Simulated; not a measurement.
## Step by step: formation energy of LaNbN3 (R3c) from the elements

Consider the formation energy of LaNbN3 (R3c) from the elements. Reaction: La (P6₃/mmc) + Nb (bcc) + 3/2 N2 (gas) → LaNbN3 (R3c). A negative value means that the right-hand side lies lower. The value is per atom of the solid.

LaNbN3 (R3c), 10 atoms in the cell; this is a structure built by hand that this text hasn't matched to a measured one; metallic (partly filled levels) with PBE; spin state with PBE: run without spin. Conventional cell: a = 5.802 Å, b = 5.802 Å, c = 14.065 Å, α = 90.00°, β = 90.00°, γ = 120.00°.

Method: PAW, neutral cells at 0 K with nuclei at rest, on structures from PBE. The program runs with its default PAW set. Other levels take these structures, unless marked own geometry. A dispersion term (D3(BJ), or D4 for r2SCAN) was computed beside these levels and is taken off wherever the name lacks it. Spin-orbit coupling is left out. The d electrons get no Hubbard U.

Total energies of the cells in eV, at zero smearing width. They compare only within one column; the weights balance every element.

```csv
cell,atoms,weight,PBE,r2SCAN (own geometry)
LaNbN3 (R3c),10,+2,-23918.27300,-23977.12711
La (P6₃/mmc),4,−1,-25000.38286,-25058.70961
Nb (bcc),1,−4,-4552.28421,-4563.63008
N2 (gas),2,−6,-768.02626,-769.62400
```

PBE: 2 × (-23918.27300) − (-25000.38286) − 4 × (-4552.28421) − 6 × (-768.02626) = -18.869 eV; dividing by 20 atoms gives -0.94 eV/atom.

r2SCAN (own geometry): 2 × (-23977.12711) − (-25058.70961) − 4 × (-4563.63008) − 6 × (-769.62400) = -23.280 eV; dividing by 20 atoms gives -1.16 eV/atom.

What follows from the PBE value: A formula unit of LaNbN3 has 5 atoms, so it forms with -0.9434 × 5 = -4.717 eV, or -455.1 kJ/mol at 96.485 kJ/mol per eV.
